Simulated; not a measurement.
**NaF, pressure series**

Start from NaF in the rock salt structure (space group Fm-3m, No. 225).

```
CELL_PARAMETERS angstrom
      0.00000     2.35078     2.35078
      2.35078     0.00000     2.35078
      2.35078     2.35078     0.00000
ATOMIC_POSITIONS crystal
  F  0.00000 0.00000 0.00000
  Na 0.50000 0.50000 0.50000
```

Cell and atoms are relaxed at each pressure.

Levels (PAW): PBE (420 eV, no spin-orbit coupling); r2SCAN (500 eV, spin-orbit coupling left out).

The base cell above is that of PBE; each level relaxes its own structures.

```json
[
 {"case": "pressure −2 GPa", "volume per atom, PBE": "13.65 Å³", "volume per atom, r2SCAN": "12.63 Å³"},
 {"case": "pressure −1 GPa", "volume per atom, PBE": "13.30 Å³", "volume per atom, r2SCAN": "12.36 Å³"},
 {"case": "pressure 0.9 GPa", "volume per atom, PBE": "12.74 Å³", "volume per atom, r2SCAN": "[?]"},
 {"case": "pressure 2.1 GPa", "volume per atom, PBE": "12.45 Å³", "volume per atom, r2SCAN": "[?]"},
 {"case": "pressure 4.5 GPa", "volume per atom, PBE": "11.95 Å³", "volume per atom, r2SCAN": "11.30 Å³"},
 {"case": "pressure 9 GPa", "volume per atom, PBE": "11.24 Å³", "volume per atom, r2SCAN": "[?]"},
 {"case": "pressure 15 GPa", "volume per atom, PBE": "10.55 Å³", "volume per atom, r2SCAN": "10.12 Å³"},
 {"case": "pressure 22.5 GPa", "volume per atom, PBE": "9.91 Å³", "volume per atom, r2SCAN": "[?]"},
 {"case": "pressure 30 GPa", "volume per atom, PBE": "9.42 Å³", "volume per atom, r2SCAN": "9.13 Å³"}
]
```

What belongs in the blanks?


- pressure 0.9 GPa, volume per atom, r2SCAN: 11.93 Å³
- pressure 2.1 GPa, volume per atom, r2SCAN: 11.70 Å³
- pressure 9 GPa, volume per atom, r2SCAN: 10.71 Å³
- pressure 22.5 GPa, volume per atom, r2SCAN: 9.56 Å³

PBE lies above r2SCAN in every row, by 0.29 Å³ to 1.03 Å³. They put the cases in the same order.

Load acts through the strain it causes; cell and atoms are relaxed under it. Whether these cells are dynamically stable was not tested. No other phases were tried under pressure.
